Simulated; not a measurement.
Functionals compared on OH on monolayer 1H MoS2, one in a 3x3 cell, started at the site 'bridge S-S (span 3.2 Å)', in the program (plane waves, PAW). The structure was relaxed with PBE; the other rows are single points on it, each with its references at the same level. Cutoff 420 eV (500 eV for r2SCAN). The points keep PBE's geometry, so the relaxation of a polaron and the settling of charge on one site are left out.

Model: 29-atom slab, 2x2x1 mesh, Fermi-Dirac 0.01 eV, dipole correction, 1 atoms held, the rest relaxed; no symmetry held; spin-polarised, ending with about 1.0 μB a cell; orders that need a larger cell were not tried, no spin-orbit, no U, no dispersion correction. At the end it is bonded to S. In PBE it is, or lies within 0.03 eV of, the lowest of the starts that converged. These notes are the PBE run's. RPBE: The program's check for a lower electronic state was not made. r2SCAN: The program's check for a lower electronic state was not made. Adsorption energies are against H2O(g) − ½ H2(g). A negative adsorption energy means that the adsorbate is more stable on the surface than in its reference.

```tsv
functional	adsorption energy (eV)	magnetic moment of the cell (μB)	rough cost of the single point
PBE	2.48	1.00	–
RPBE	?	1.00	around 3 core-minutes (rough)
r2SCAN	2.53	1.00	around 7 core-minutes (rough)
```

**Question.** Some entries are withheld; supply them.

**Answer.** 
- RPBE, adsorption energy (eV): 2.59

The program is a first-principles code.
